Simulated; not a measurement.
A user runs the unnamed code on a (111) slab of CdSe (cut from a parent of space group no. 216; 16 atoms in the cell) and asks whether the run is sound. The aim is a self-consistent single point with DFT, PBE, plane waves, PAW files.

Cell that was meant: a = 8.8143 Å, b = 8.8143 Å, c = 22.2042 Å, α = 90.00°, β = 90.00°, γ = 60.00°.

Part of the input:

Unnamed-code input:
```yaml
    - { symbol: Se, position: [0.00283100, 0.50283100, 0.63970800] }
basis:
  ecutwfc: 30.9 Ry
  ecutrho_ratio: 1
kpoints:
  mp_grid: { grid: [4, 4, 1] }
hamiltonian:
```

Log, with long lists cut:

```
   [... lines left out ...]
Bands: 173, of which v1, the nominal top of the filled ones, is band 144 counted from 1 (143 counted from 0)
Symmetry: 24 space group operations
Space group: P3m1 (ITA 156), of the structure as read, at distance tolerance 1.1e-4 Å
k-points: 4 of 16 (time reversal used)
Initial density: superposition of atomic densities (neutral atoms: chi_scale 0, normalization atom)
Initial wavefunctions: pseudopotential atomic-orbital guess
Eigensolver: davidson
Functional: x = pbe(κ = 0.804, μ = 0.2195149727645171), c = pbe(β = 0.06672455060314922)
SCF iter   1: F=—  HF=-109821.940229 eV  |F-HF|=—  |Δ(HF+E_count)|=         —  Δρ=2.49e-2  dr2=1.51e2  ethr=3.10e-3  ⟨swp⟩=7.0  Hψ=2551  notcnv=0  defer=34
all-band conjugate gradients solve this SCF's bands
preconditioner: auto → Resta (q_TF=auto, 2.074 Å⁻¹)
   [... lines left out ...]
SCF iter  12: F=—  HF=-109813.556535 eV  |F-HF|=—  |Δ(HF+E_count)|=   1.05e-5  Δρ=1.38e-5  dr2=2.37e-6  ethr=8.35e-9  ⟨swp⟩=2.0  Hψ=1200  notcnv=0  defer=79
SCF iter  13: F=—  HF=-109813.556539 eV  |F-HF|=—  |Δ(HF+E_count)|=   3.45e-6  Δρ=5.48e-6  dr2=9.48e-7  ethr=8.22e-10  ⟨swp⟩=2.0  Hψ=1221  notcnv=0  defer=79
SCF iter  14: F=-109813.556539 eV  HF=-109813.556539 eV  |F-HF|=6.27e-9  |Δ(HF+E_count)|=   5.33e-8  Δρ=1.55e-6  dr2=4.21e-8  ethr=3.47e-11  ⟨swp⟩=21.2  Hψ=5237  notcnv=0
SCF 1 converged in 14 iterations: F = -109813.556539 eV  dr2 = 4.21e-8
the forces of this run sum to 4.497e-2 eV/Å along one axis, over √16 times 1.000e-2 eV/Å (the walk's relax.f_tol, or that key's default on a run that moves no …
Free energy (F): -109813.556539 eV
Internal energy: -109813.331490 eV  (E = F + TS)
E sigma→0 (E₀):  -109813.444014 eV
Entropy (-TS):   -0.225049 eV (-14.066 meV/atom)
Fermi energy:    -1.519614 eV
--- Forces (eV/Å), atoms counted from 1 ---
  atom   1  Cd     0.00000000     0.00000000     0.04547926
  atom   2  Cd     0.00000000     0.00000000     0.04547926
  atom   3  Cd     0.00000000     0.00000000     0.04547926
   [... lines left out ...]
  P = ⅓ Tr σ = 9.4367 GPa (94.367 kbar)
  The stress holds the Pulay correction, which leaves out the density cutoff's part. Without it, at fixed plane waves, as pw.x and ABINIT print it …
   [... lines left out ...]
```

Question: Is anything amiss in this input, and did it matter?

Answer: The run is not sound. The fault is a density cutoff or grid that is too coarse. The charge density holds wave vectors up to twice those of the orbitals (four times the energy cutoff), and augmentation charges need more still. To fix it, restore the density cutoff. The run converged in 14 iterations without an error; against the sound input the free energy drops by 1.86 eV/atom and the largest force goes from 0.743 to 1.360 eV/Å. The full log also holds (shortened here): “WARN basis.ecutrho_ratio = 1 (ecutrho = 420.4159175005146 eV) is below the records' recommended cutoff”.

An input that runs soundly differs in these lines (not the only fix; some lines may just follow from the change or write a value another way):
```diff
-  ecutrho_ratio: 1
```

With that input, the run converged in 14 iterations: free energy E − TS (on the zero of these files) -109783.8342 eV; Fermi level (on the code's own zero) -1.50 eV; pressure averaged over the cell with its vacuum -0.58 GPa; largest force (vector length) 0.743 eV/Å (DFT, PBE, plane waves, PAW files).

On the sound input: the starting cell comes from a database of computed structures (which also holds hypothetical and non-ambient phases and stackings), without a prior relaxation at this level. The slab is cut from that crystal so that each outermost atom keeps only one of its four bonds, and its faces are unrelaxed. Its lattice was rescaled in the plane by a random factor within 2.5 % of one. Spin polarisation is off, though cut faces can carry moments; the slab shows no gap. The two faces of this cut differ, and no dipole correction was used.
